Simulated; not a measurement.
Take a 20-atom supercell of KNbO₃ (space group P4mm, No. 99; a = 3.969 Å, c = 4.067 Å) at its relaxed geometry as the base.

Method: PBEsol (PAW; 420 eV plane waves; without spin-orbit coupling).

One neutral defect a cell, atoms relaxed at fixed cell.

One change was made to it. Results:

The gap of the supercell changes from 1.57 eV to zero; the largest displacement of a host atom from its site in the perfect cell comes out as 1.12 Å; the pressure goes from zero to 8.6 GPa; the total moment of the cell comes out as 0.0 μB.

Problem. What was done to the base?
A) O on a K site (antisite)
B) K on a Nb site (antisite)
C) K interstitial (started 1.76 Å from the nearest host atom)
D) S on a O site, symmetric start

Solution. C, K interstitial (started 1.76 Å from the nearest host atom). For comparison, the gap of the supercell in the other runs: O on a K site (antisite) gives 1.03 eV; K on a Nb site (antisite) gives 0.21 eV; S on a O site, symmetric start gives 1.22 eV.

Other magnetic orders, which the real material may have, were not ruled out. In so small a cell the defect repeats every few ångströms: this is an ordered compound, not a dilute defect. A case with no gap was solved on a k-mesh chosen for an insulator, which is coarse for it. Defects with a symmetric start kept the site's symmetry and may sit on a saddle; the others started slightly shaken. Starting moments died away, wholly or in part, for K interstitial (started 1.76 Å from the nearest host atom) and S on a O site; another magnetic solution may exist. No Hubbard U is applied, and correlation can decide whether such a compound is a metal. This is not the structure that KNbO3 has at room temperature and ambient pressure.
